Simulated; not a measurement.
Cost and result by functional for the adsorption energy of OH on monolayer 1H WS2, one in a 3x3 cell, started at the site 'top S', in the program (plane waves, PAW). Single points on the PBE structure, on one kind of machine; costs are rough ratios of the slab run's core time (references not counted) to the cheapest single point. r2SCAN's cost holds its higher cutoff (500 against 420 eV). Differences are taken against r2SCAN for comparison alone: no measured value is at hand, so the table doesn't rank accuracy. The points keep PBE's geometry, so the relaxation of a polaron and the settling of charge on one site are left out.

Host crystal: monolayer 1H WS2, with a band gap (PBE, scalar-relativistic without spin-orbit coupling).

Set-up: 29 atoms; mesh 2x2x1; 0.01 eV smearing; dipole correction on; 1 atoms held, the rest relaxed; no symmetry held; spin-polarised, ending with about 1.0 μB a cell; orders that need a larger cell were not tried, no spin-orbit, no U, no dispersion correction. At the end it is bonded to S. In PBE it is, or lies within 0.03 eV of, the lowest of the starts that converged. These notes are the PBE run's. r2SCAN: The program's check for a lower electronic state was not made. Adsorption energies are against H2O(g) − ½ H2(g). A negative adsorption energy means that the adsorbate is more stable on the surface than in its reference.

```
functional                     relative cost  adsorption energy (eV)  less r2SCAN (eV)
-----------------------------  -------------  ----------------------  ----------------
RPBE                                       1                    2.67              0.04
r2SCAN                                     2                    2.62              0.00
PBE (the relaxed run's value)              –                    2.59             -0.04
```

The values span 0.08 eV, while the single points' costs differ by a factor of roughly 2. Differences are of unrounded values.

The program is a first-principles code.
